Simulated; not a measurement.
Functionals compared on the (110) surface of C49 TiSi2 in its 1x1 cell (cut with top plane Si, bottom plane Si), outermost plane spacing 0.41 Å in the ideal cut (one of several cuts of this face), with 2 Si a cell over the bulk's ratio, in the program (plane waves, PAW). The structure was relaxed with PBE; the other rows are single points on it. Cutoff 420 eV (500 eV for r2SCAN).

Slab: 20 atoms, Si14Ti6, 10.7 Å thick at the start; k 11x6x1, smearing 0.1 eV, dipole-corrected; all atoms relaxed; start symmetry kept, larger cells not searched; no spin, no spin-orbit, no U. These notes are the PBE run's.

```tsv
functional	work function of the top face (eV)	rough cost of the single point
PBE	4.95	–
LDA	5.13	around 100 core-seconds (rough)
PBEsol	5.00	roughly 100 core-seconds
RPBE	___	very roughly 100 core-seconds
r2SCAN	5.04	about 2.7 core-minutes (a rough figure)
```

**Question.** Complete the blanks.

**Answer.** 
- RPBE, work function of the top face (eV): 4.88

The program is an electronic-structure code.
